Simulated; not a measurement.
Step by step: formation energy of HC16 (Cm) from the elements

We look at the formation energy of HC16 (Cm) from the elements. Reaction: 16 C (graphite) + 1/2 H2 (gas) → HC16 (Cm). Negative: the products are lower in energy. The value is per atom of the solid.

HC16 (Cm), 17 atoms in the cell; this is a structure built by hand that this text hasn't matched to a measured one. Conventional cell: a = 8.566 Å, b = 4.945 Å, c = 7.047 Å, α = 90.00°, β = 101.59°, γ = 90.00°.

The program with PAW potentials; structures come from PBE+D3(BJ) relaxations, nuclei static, no net charge. All cells are run without spin polarisation. HC16 has an odd number of electrons per formula unit, so a magnetic state, not tried here, may lie lower and would lower its formation energy. The program runs with its default PAW set. Other levels take these structures. The lattices are those relaxed with PBE+D3(BJ), so at other levels the solids can be strained, which adds to the spread. Larger cells are relaxed on a coarser mesh till forces fall under 0.03 eV/Å, which some starts already meet.

Total energies of the cells in eV, at zero smearing width. They compare only within one column; the weights balance every element.

```tsv
cell	atoms	weight	r2SCAN+D4	LDA
HC16 (Cm)	17	+2	-4042.06993	-3901.78256
C (graphite)	4	−8	-1006.96434	-971.91387
H2 (gas)	2	−1	-31.89039	-30.95272
```

r2SCAN+D4: 2 × (-4042.06993) − 8 × (-1006.96434) − (-31.89039) = 3.465 eV; dividing by 34 atoms gives 0.10 eV/atom.

LDA: 2 × (-3901.78256) − 8 × (-971.91387) − (-30.95272) = 2.699 eV; dividing by 34 atoms gives 0.08 eV/atom.

What follows from the r2SCAN+D4 value: A formula unit of HC16 has 17 atoms, so it forms with 0.1019 × 17 = 1.732 eV, or 167.1 kJ/mol at 96.485 kJ/mol per eV.
